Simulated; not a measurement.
## hexagonal WC (1 0 0) on tetragonal BaTiO3 (1 0 0) (film strained to the substrate, started from cuts of the bulks and a machine-learned relaxation; slabs Ba3Ti4O11 and W8C8, which can lie off the formulas)

A periodic stack without vacuum, hexagonal WC (1 0 0) on tetragonal BaTiO3 (1 0 0) (film strained to the substrate, started from cuts of the bulks and a machine-learned relaxation; slabs Ba3Ti4O11 and W8C8, which can lie off the formulas): substrate slab Ba3Ti4O11, film W8C8, surface cells [[0, 1], [-1, 0]] and [[-1, 1], [-1, -1]], film strained by -2.6 and +3.3 %, outermost planes OTi/OTi and C/W as cut, which need not be the usual terminations and can put a slab off its formula.

The start was prepared with a machine-learned potential, and the result is one local minimum, with the in-plane cell held and forces under 0.04 eV/Å; the film can end far from its bulk form.

Method: PBE (plane waves to 420 eV, PAW). Spin–orbit coupling is left out; the runs are not spin-polarised. Its k-point mesh 8×8×1, Fermi–Dirac width 0.05 eV.

- interface area = 16.8 Å²
- period = 25.75 Å
- heights between the nearest atoms of the two slabs at the two interfaces = 2.26 and 1.99 Å
- Ti–W contacts across the interfaces within 1.22 times the sum of covalent radii = 4, mean 2.97 Å
- O–W contacts across the interfaces within 1.22 times the sum of covalent radii = 2, mean 2.01 Å
- C–Ti contacts across the interfaces within 1.22 times the sum of covalent radii = 1, mean 2.29 Å

```
CELL_PARAMETERS angstrom
      4.20231     0.00040    -0.01059
      0.00000     3.98562     0.08564
     -1.81717     1.88279    25.80601
ATOMIC_POSITIONS crystal
  Ba 0.03321 0.07569 0.12003
  Ti 0.49146 0.62417 0.04105
  O  0.98561 0.62735 0.03586
  O  0.51938 0.57974 0.11411
  O  0.48513 0.12774 0.03527
  Ba 0.12254 0.97917 0.27733
  Ti 0.59948 0.52631 0.19966
  O  0.03289 0.53057 0.19455
  O  0.59328 0.48386 0.27104
  O  0.54854 0.03168 0.19304
  Ba 0.20738 0.87611 0.43635
  Ti 0.68317 0.42783 0.35733
  O  0.11213 0.43343 0.35212
  O  0.67407 0.38988 0.42902
  O  0.63122 0.93562 0.35080
  Ti 0.77021 0.30805 0.51028
  O  0.18433 0.33893 0.50595
  O  0.71656 0.85381 0.50666
  W  0.06848 0.10841 0.66227
  W  0.57253 0.60857 0.66393
  C  0.71391 0.25984 0.59797
  C  0.43083 0.16483 0.61313
  W  0.36151 0.29726 0.76165
  W  0.86447 0.79364 0.76170
  C  0.08268 0.58844 0.69527
  C  0.58205 0.08995 0.69854
  W  0.65668 0.48627 0.85972
  W  0.15646 0.98551 0.85954
  C  0.37701 0.77643 0.79470
  C  0.87806 0.27445 0.79468
  W  0.95325 0.67711 0.95801
  W  0.44755 0.17462 0.95670
  C  0.67456 0.96573 0.89413
  C  0.16975 0.46372 0.89402
```
